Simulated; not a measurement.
Here is the system:

End structure of OH on the 1x1 (0001) surface of hexagonal WC (cut with top plane W), one in a 2x2 cell, started at the site 'over C at depth 1.4 Å':

```
CELL_PARAMETERS angstrom
      5.84411     0.00000     0.00000
     -2.92206     5.06115     0.00000
      0.00000     0.00000    28.00000
ATOMIC_POSITIONS crystal
  W  0.00000 0.00000 0.34912
  W  0.00000 0.50000 0.34912
  W  0.50000 0.00000 0.34912
  W  0.50000 0.50000 0.34912
  C  0.33333 0.16667 0.39763
  C  0.33333 0.66667 0.39763
  C  0.83333 0.16667 0.39763
  C  0.83333 0.66667 0.39763
  W  0.00000 0.00000 0.44911
  W  0.00000 0.50000 0.44911
  W  0.50000 0.00000 0.44911
  W  0.50000 0.50000 0.44911
  C  0.33334 0.16666 0.50037
  C  0.33312 0.66656 0.50013
  C  0.83345 0.16688 0.50013
  C  0.83344 0.66656 0.50013
  W  0.99955 0.99977 0.55074
  W  0.00001 0.50000 0.55093
  W  0.50024 0.99977 0.55074
  W  0.50024 0.50046 0.55074
  C  0.33335 0.16666 0.60284
  C  0.33258 0.66628 0.60255
  C  0.83373 0.16742 0.60255
  C  0.83373 0.66629 0.60255
  W  0.99251 0.99624 0.65094
  W  0.00001 0.49999 0.65084
  W  0.50377 0.99624 0.65093
  W  0.50377 0.50750 0.65093
  O  0.33340 0.16667 0.69878
  H  0.33369 0.16669 0.73336
```

Set-up: 30 atoms, 8.4 Å thick at the start under the adsorbate (thin: gaps and levels are the slab's own); mesh 6x6x1; 0.1 eV smearing; dipole correction on; 12 atoms held, the rest relaxed; no symmetry held; no spin, no spin-orbit, no U, no dispersion correction. At the end it is bonded to 3 W. In PBE it is, or lies within 0.03 eV of, the lowest of the starts that converged.

A negative adsorption energy means that the adsorbate is more stable on the surface than in its reference.

Problem. What change of the work function does PBE give?

Solution. -2.02 eV

Problem. Estimate the change of the step from the bottom to the top vacuum level, against the clean slab that PBE returns for this input.

Solution. -2.00 eV

Problem. What is the computed work function of the top face (PBE)?

Solution. 2.88 eV

Problem. Predict the adsorption energy against H2O(g) − ½ H2(g) from PBE.

Solution. -1.23 eV
